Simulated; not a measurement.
**(BaHfO3)2/(KNbO3)6 cubic perovskite (001) superlattice on KTaO3 (KNbO3 held in this type, which need not be the stable form; untilted, as the cell's symmetry holds it, where a distortion can lie lower; ending in P4mm with a mean c/a of 1.04, so no longer cubic)**

A (001) superlattice of 2 unit cells of BaHfO3 and 6 of KNbO3 (both in the cubic perovskite type), in-plane lattice that of KTaO3; the cell holds Ba2O24Hf2K6Nb6 (KNbO3 held in this type, which need not be the stable form; untilted, as the cell's symmetry holds it, where a distortion can lie lower; ending in P4mm with a mean c/a of 1.04, so no longer cubic).

The numbers are results of PBE (plane waves to 420 eV, PAW), not measurements. Scalar-relativistic, without spin–orbit coupling; the runs are not spin-polarised. Its k-point mesh 9×9×1, Fermi–Dirac width 0.05 eV.

```
Quantity                                                                                   Value
-------------------------------------------------------------------------  ---------------------
period                                                                                   33.34 Å
in-plane lattice vector                                                                  4.025 Å
strain of bulk BaHfO3 held on this lattice, in plane and along the normal  -4.32 %, then +2.53 %
```

```xyz
40
Lattice="4.0246 0.0000 0.0000 0.0000 4.0246 0.0000 0.0000 0.0000 33.3413" Properties=species:S:1:pos:R:3 pbc="T T T"
Ba     0.0000     0.0000     0.0515
O      2.0123     2.0123    -0.0220
Hf     2.0123     2.0123     2.1916
O      2.0123     0.0000     2.1318
O      0.0000     2.0123     2.1318
Ba     0.0000     0.0000     4.3699
O      2.0123     2.0123     4.3113
Hf     2.0123     2.0123     6.4585
O      2.0123     0.0000     6.4111
O      0.0000     2.0123     6.4111
K      0.0000     0.0000     8.5131
O      2.0123     2.0123     8.6974
Nb     2.0123     2.0123    10.5608
O      2.0123     0.0000    10.7193
O      0.0000     2.0123    10.7193
K      0.0000     0.0000    12.6918
O      2.0123     2.0123    12.8208
Nb     2.0123     2.0123    14.6833
O      2.0123     0.0000    14.8440
O      0.0000     2.0123    14.8440
K      0.0000     0.0000    16.8175
O      2.0123     2.0123    16.9448
Nb     2.0123     2.0123    18.8071
O      2.0123     0.0000    18.9678
O      0.0000     2.0123    18.9678
K      0.0000     0.0000    20.9411
O      2.0123     2.0123    21.0686
Nb     2.0123     2.0123    22.9311
O      2.0123     0.0000    23.0916
O      0.0000     2.0123    23.0916
K      0.0000     0.0000    25.0618
O      2.0123     2.0123    25.1925
Nb     2.0123     2.0123    27.0568
O      2.0123     0.0000    27.2142
O      0.0000     2.0123    27.2142
K      0.0000     0.0000    29.1518
O      2.0123     2.0123    29.3152
Nb     2.0123     2.0123    31.2009
O      2.0123     0.0000    31.3387
O      0.0000     2.0123    31.3387
```
